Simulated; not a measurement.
The reference is BeTe in the zinc blende structure (space group F-43m, No. 216; a = 5.604 Å).

Structures relaxed with PBEsol, no spin-orbit coupling.

Base:

Simulated powder pattern, Co Kα, λ = 1.79026 Å (kinematic, ideal powder, no thermal factors, no anomalous dispersion; the 10 strongest lines at most, above 2 %, up to 2θ = 90°):

```json
[
 {"2θ (°)": "32.12", "I/Imax (%)": "100", "hkl": "(111)"},
 {"2θ (°)": "37.26", "I/Imax (%)": "45", "hkl": "(200)"},
 {"2θ (°)": "53.71", "I/Imax (%)": "39", "hkl": "(220)"},
 {"2θ (°)": "63.97", "I/Imax (%)": "43", "hkl": "(311)"},
 {"2θ (°)": "67.18", "I/Imax (%)": "11", "hkl": "(222)"},
 {"2θ (°)": "79.42", "I/Imax (%)": "6.5", "hkl": "(400)"},
 {"2θ (°)": "88.25", "I/Imax (%)": "19", "hkl": "(331)"}
]
```

The change: Mg replaces 50.0 % of the Be, ordered in a cell of 8 atoms (starting symmetry R3m) and fully relaxed.

Starting cell:

```
CELL_PARAMETERS angstrom
     -3.02509     0.00000    -3.02509
     -3.02509     3.02509     0.00000
      6.05018     9.07527    -9.07527
ATOMIC_POSITIONS crystal
  Te 0.93750 0.93750 0.18750
  Te 0.18750 0.18750 0.43750
  Te 0.43750 0.43750 0.68750
  Te 0.68750 0.68750 0.93750
  Mg 0.00000 0.00000 0.00000
  Be 0.25000 0.25000 0.25000
  Be 0.50000 0.50000 0.50000
  Mg 0.75000 0.75000 0.75000
```

After the change:

Simulated powder pattern, Co Kα, λ = 1.79026 Å (kinematic, ideal powder, no thermal factors, no anomalous dispersion; the 10 strongest lines at most, above 2 %, up to 2θ = 90°):

```json
[
 {"2θ (°)": "29.11", "d (Å)": "3.562", "I/Imax (%)": "27", "hkl": "(0 0 12)"},
 {"2θ (°)": "30.09", "d (Å)": "3.449", "I/Imax (%)": "100", "hkl": "(104)"},
 {"2θ (°)": "34.60", "d (Å)": "3.010", "I/Imax (%)": "46", "hkl": "(018)"},
 {"2θ (°)": "49.10", "d (Å)": "2.154", "I/Imax (%)": "21", "hkl": "(1 0 16)"},
 {"2θ (°)": "50.37", "d (Å)": "2.104", "I/Imax (%)": "31", "hkl": "(110)"},
 {"2θ (°)": "58.10", "d (Å)": "1.843", "I/Imax (%)": "8.2", "hkl": "(0 1 20)"},
 {"2θ (°)": "59.23", "d (Å)": "1.811", "I/Imax (%)": "23", "hkl": "(1 1 12)"},
 {"2θ (°)": "59.79", "d (Å)": "1.796", "I/Imax (%)": "15", "hkl": "(024)"},
 {"2θ (°)": "62.55", "d (Å)": "1.724", "I/Imax (%)": "8.6", "hkl": "(208)"},
 {"2θ (°)": "81.89", "d (Å)": "1.366", "I/Imax (%)": "12", "hkl": "(214)"}
]
```

The indices refer to each structure's own conventional cell; one index is shown for lines that coincide. The space group is now R3m (No. 160).

These are small ordered cells, not random alloys; other orderings at the same x differ. No phonon test of stability was made.
